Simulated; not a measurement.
Base system: PbS in the rock salt structure (space group Fm-3m, No. 225; a = 5.903 Å).

Levels (PAW): PBEsol (420 eV, scalar-relativistic without spin-orbit coupling); HSE06 (420 eV, no spin-orbit coupling).

The geometry is relaxed with PBEsol.

```
Property           Value
---------------  -------
PBEsol band gap  0.19 eV
```

Problem. How does going to HSE06 change the band gap?

Solution. The band gap rises by 0.53 eV to 0.72 eV.

Single points use the geometry relaxed with PBEsol. HSE06 gaps are upper bounds (no full band path). With Pb present, leaving out spin-orbit coupling can change the band edges. No phonon test of stability was made. The zero or small gap of PbS can change with the level of theory.
